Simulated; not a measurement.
Consider this model of molten In₉Ga₉Zn₉O₃₉W. The frame is taken from the liquid, at a set temperature of 2300 K (mean kinetic temperature of the stretch 2287 K), run with the CHGNet potential and a short-range wall. O atoms were pushed apart under 1.9 Å during the dynamics, to hinder bonds among them. The volume is set by the preparation, not predicted. It is a model cell: composition and starting density were chosen by hand, and all elements were melted together. Levels lie close to the Fermi energy in this frame, and no moments were tried. The stretch lasted under a few ps.

```yaml
crystal:
  lattice:
    - [9.47546, 0.00000, 0.00000]
    - [0.00000, 9.47546, 0.00000]
    - [0.00000, 0.00000, 9.47546]
  atoms:
    - { symbol: In, position: [0.93480, 0.41989, 0.44286] }
    - { symbol: In, position: [0.27925, 0.38351, 0.54360] }
    - { symbol: In, position: [0.96266, 0.03516, 0.57970] }
    - { symbol: In, position: [0.46862, 0.09206, 0.17417] }
    - { symbol: In, position: [0.19041, 0.64918, 0.21846] }
    - { symbol: In, position: [0.81822, 0.68995, 0.40835] }
    - { symbol: In, position: [0.06952, 0.00332, 0.02439] }
    - { symbol: In, position: [0.56191, 0.67397, 0.02771] }
    - { symbol: In, position: [0.43992, 0.32997, 0.91685] }
    - { symbol: Ga, position: [0.79624, 0.08871, 0.29325] }
    - { symbol: Ga, position: [0.17682, 0.92729, 0.36090] }
    - { symbol: Ga, position: [0.19208, 0.27636, 0.16048] }
    - { symbol: Ga, position: [0.74966, 0.46396, 0.75783] }
    - { symbol: Ga, position: [0.81210, 0.86238, 0.16811] }
    - { symbol: Ga, position: [0.99717, 0.64042, 0.66622] }
    - { symbol: Ga, position: [0.81886, 0.77859, 0.83526] }
    - { symbol: Ga, position: [0.31164, 0.04723, 0.70171] }
    - { symbol: Ga, position: [0.31692, 0.71166, 0.71001] }
    - { symbol: Zn, position: [0.05000, 0.31823, 0.83937] }
    - { symbol: Zn, position: [0.57101, 0.17784, 0.48998] }
    - { symbol: Zn, position: [0.76875, 0.11984, 0.87568] }
    - { symbol: Zn, position: [0.43736, 0.84325, 0.39260] }
    - { symbol: Zn, position: [0.63630, 0.89762, 0.64998] }
    - { symbol: Zn, position: [0.16633, 0.61442, 0.87616] }
    - { symbol: Zn, position: [0.36328, 0.91604, 0.95919] }
    - { symbol: Zn, position: [0.79953, 0.36065, 0.09452] }
    - { symbol: Zn, position: [0.55855, 0.56837, 0.53683] }
    - { symbol: O, position: [0.61101, 0.74389, 0.44411] }
    - { symbol: O, position: [0.60332, 0.46226, 0.04713] }
    - { symbol: O, position: [0.63969, 0.09099, 0.69174] }
    - { symbol: O, position: [0.43420, 0.86087, 0.62411] }
    - { symbol: O, position: [0.97562, 0.89326, 0.33667] }
    - { symbol: O, position: [0.86293, 0.89346, 0.98287] }
    - { symbol: O, position: [0.10366, 0.45084, 0.68689] }
    - { symbol: O, position: [0.58150, 0.18412, 0.96639] }
    - { symbol: O, position: [0.55793, 0.42833, 0.72827] }
    - { symbol: O, position: [0.34927, 0.58384, 0.55804] }
    - { symbol: O, position: [0.25974, 0.75213, 0.40295] }
    - { symbol: O, position: [0.60981, 0.24614, 0.24969] }
    - { symbol: O, position: [0.32867, 0.70906, 0.95095] }
    - { symbol: O, position: [0.20783, 0.87380, 0.16163] }
    - { symbol: O, position: [0.84288, 0.16971, 0.47126] }
    - { symbol: O, position: [0.13066, 0.75186, 0.74695] }
    - { symbol: O, position: [0.84049, 0.82541, 0.63431] }
    - { symbol: O, position: [0.05288, 0.61851, 0.46049] }
    - { symbol: O, position: [0.92181, 0.18968, 0.15192] }
    - { symbol: O, position: [0.95272, 0.11776, 0.78866] }
    - { symbol: O, position: [0.93289, 0.62207, 0.84829] }
    - { symbol: O, position: [0.37490, 0.33299, 0.15846] }
    - { symbol: O, position: [0.55001, 0.02467, 0.37005] }
    - { symbol: O, position: [0.86023, 0.38723, 0.87862] }
    - { symbol: O, position: [0.51258, 0.38459, 0.44123] }
    - { symbol: O, position: [0.73453, 0.48684, 0.27991] }
    - { symbol: O, position: [0.46270, 0.86955, 0.14213] }
    - { symbol: O, position: [0.17633, 0.51933, 0.06594] }
    - { symbol: O, position: [0.69969, 0.99713, 0.15950] }
    - { symbol: O, position: [0.17756, 0.35398, 0.35242] }
    - { symbol: O, position: [0.22611, 0.98606, 0.85268] }
    - { symbol: O, position: [0.25107, 0.10422, 0.23490] }
    - { symbol: O, position: [0.62208, 0.80430, 0.86224] }
    - { symbol: O, position: [0.17992, 0.03973, 0.51807] }
    - { symbol: O, position: [0.41347, 0.60647, 0.23842] }
    - { symbol: O, position: [0.17359, 0.21313, 0.96353] }
    - { symbol: O, position: [0.77021, 0.53487, 0.55909] }
    - { symbol: O, position: [0.82788, 0.68180, 0.18203] }
    - { symbol: O, position: [0.34358, 0.24539, 0.71263] }
    - { symbol: W, position: [0.52477, 0.45367, 0.24118] }
```

These are PBE, scalar-relativistic without spin-orbit coupling (plane waves to 420 eV, PAW) values and carry that method's errors. Sampling: the zone centre alone; Fermi-Dirac width 0.1 eV; no spin polarisation. One k-point is coarse where levels lie close to the Fermi energy, as here: forces can move by some tenths of an eV/Å on a denser mesh.

Problem. What static pressure (without the ions' kinetic part) does the frame have on this sampling and cutoff?

Solution. 4.53 GPa

Problem. Give the forces on the atoms.

Solution. 
| atom | Fx | Fy | Fz |
|---|---|---|---|
| In1 | 1.33 | -2.37 | -0.76 |
| In2 | -0.31 | -0.78 | 0.56 |
| In3 | 0.55 | -1.18 | 1.69 |
| In4 | 0.97 | 0.32 | -0.17 |
| In5 | -0.31 | 1.64 | 1.61 |
| In6 | 0.91 | 1.96 | -1.03 |
| In7 | -0.14 | 1.27 | -0.50 |
| In8 | -1.40 | 2.83 | -0.31 |
| In9 | -0.50 | 0.14 | -2.22 |
| Ga10 | 0.59 | 3.85 | 0.51 |
| Ga11 | -0.57 | 0.75 | -1.75 |
| Ga12 | -2.19 | 0.50 | 0.23 |
| Ga13 | -2.17 | 0.14 | -1.30 |
| Ga14 | 2.61 | -2.73 | -0.81 |
| Ga15 | 1.02 | -0.98 | -3.07 |
| Ga16 | -0.29 | 0.68 | 0.47 |
| Ga17 | 0.55 | 0.81 | -3.31 |
| Ga18 | 2.44 | 1.21 | -2.39 |
| Zn19 | 0.08 | -0.81 | -0.27 |
| Zn20 | 0.71 | 0.67 | 1.48 |
| Zn21 | -1.31 | 0.37 | -0.52 |
| Zn22 | 1.59 | 0.31 | -0.01 |
| Zn23 | -0.73 | -0.30 | -0.51 |
| Zn24 | -1.35 | -2.97 | 4.34 |
| Zn25 | 1.44 | -1.72 | 2.37 |
| Zn26 | 0.24 | -0.68 | -0.11 |
| Zn27 | -0.87 | -0.28 | 0.87 |
| O28 | 0.35 | -0.07 | 0.28 |
| O29 | -0.33 | -0.04 | -0.20 |
| O30 | 0.09 | 0.57 | -0.66 |
| O31 | -2.21 | 0.93 | 1.67 |
| O32 | -2.02 | 1.03 | 0.14 |
| O33 | 2.38 | 1.52 | -1.05 |
| O34 | -0.46 | -0.20 | 0.09 |
| O35 | 0.67 | -1.68 | 0.55 |
| O36 | 1.07 | 1.17 | 1.19 |
| O37 | 0.82 | 0.77 | 2.12 |
| O38 | -0.39 | 1.51 | -0.38 |
| O39 | 1.05 | 1.03 | -0.73 |
| O40 | 2.57 | -0.41 | -2.04 |
| O41 | -2.20 | -0.71 | -1.39 |
| O42 | -0.94 | 1.46 | -1.64 |
| O43 | 0.74 | 2.01 | -1.85 |
| O44 | 0.90 | 0.14 | 0.36 |
| O45 | -3.09 | -0.54 | 0.32 |
| O46 | -0.08 | 0.19 | 0.36 |
| O47 | 0.23 | -0.24 | -0.10 |
| O48 | -1.98 | 0.56 | -0.09 |
| O49 | 3.19 | 1.76 | -0.68 |
| O50 | -0.83 | -1.01 | 1.70 |
| O51 | -0.08 | -2.47 | 2.43 |
| O52 | -0.94 | 0.42 | -1.20 |
| O53 | -1.82 | -1.47 | 0.10 |
| O54 | 0.62 | -0.66 | -1.39 |
| O55 | -1.35 | -2.38 | -1.77 |
| O56 | -1.73 | 2.22 | -0.07 |
| O57 | -2.04 | 0.74 | 0.10 |
| O58 | -0.82 | -0.55 | 0.16 |
| O59 | 0.06 | -0.45 | 0.31 |
| O60 | 0.71 | -1.02 | -0.34 |
| O61 | 0.01 | 0.47 | 2.26 |
| O62 | 1.35 | -0.67 | -0.07 |
| O63 | -0.06 | 1.28 | 1.98 |
| O64 | 1.05 | -1.53 | 2.26 |
| O65 | 0.08 | -0.46 | -0.20 |
| O66 | -0.24 | -0.83 | -0.55 |
| W67 | 2.77 | -5.05 | 2.90 |
(forces in eV/Å)
